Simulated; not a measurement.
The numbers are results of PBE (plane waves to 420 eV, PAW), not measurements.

Planar average of the electrostatic potential across the slab, in eV from the highest filled level, for OH on the 1x1 (101) surface of anatase TiO2 (cut with top plane O), one in a 2x1 cell, started at the site 'hollow O-O-O over O at depth 4.4 Å':

(z (Å), V (eV)): (5.34, 7.47); (5.64, 7.47); (5.94, 7.47); (6.23, 7.47); (6.53, 7.47); (6.83, 7.46); (7.12, 7.46); (7.42, 7.46); (7.72, 7.45); (8.02, 7.41); (8.31, 7.32); (8.61, 7.06); (8.91, 6.21); (9.20, 3.80); (9.50, 1.18); (9.80, -2.38); (10.09, -5.60); (10.39, -8.70); (10.69, -10.27); (10.98, -8.54); (11.28, -4.74); (11.58, -1.25); (11.88, 0.91); (12.17, 2.71); (12.47, 3.88); (12.77, 2.94); (13.06, 0.85); (13.36, -1.47); (13.66, -4.56); (13.95, -8.75); (14.25, -10.87); (14.55, -8.72); (14.84, -4.57); (15.14, -1.48); (15.44, 0.83); (15.73, 2.95); (16.03, 3.93); (16.33, 2.69); (16.62, 0.73); (16.92, -1.56); (17.22, -4.84); (17.52, -8.51); (17.81, -10.28); (18.11, -8.43); (18.41, -5.17); (18.70, -2.03); (19.00, 1.19); (19.30, 3.76); (19.59, 5.78); (19.89, 5.66); (20.19, 5.24); (20.48, 5.24); (20.78, 6.16); (21.08, 6.89); (21.38, 7.06); (21.67, 7.11); (21.97, 7.13); (22.27, 7.14); (22.56, 7.14); (22.86, 7.14); (23.16, 7.14); (23.45, 7.14); (23.75, 7.14); (24.05, 7.14); (24.34, 7.14); (24.64, 7.14); (24.94, 7.14)

Set-up: 38 atoms, 9.4 Å thick at the start under the adsorbate (thin: gaps and levels are the slab's own); mesh 3x4x1; 0.01 eV smearing; dipole correction on; 14 atoms held, the rest relaxed; no symmetry held; spin-polarised, ending with about 1.0 μB a cell; orders that need a larger cell were not tried, no spin-orbit, no U, no dispersion correction. At the end it is bonded to Ti. In PBE this state lies 0.06 eV over the lowest of the starts that converged ('top O #2').

Question: The surface cell has an area of 39.58 Å². What dipole along the normal does the step between the two vacuum levels imply?

Answer: the top vacuum level lies 0.32 eV below the bottom one; p = −ε₀ A ΔV (ε₀ = 0.005526 e/(V·Å)) gives 0.07 e·Å a cell.
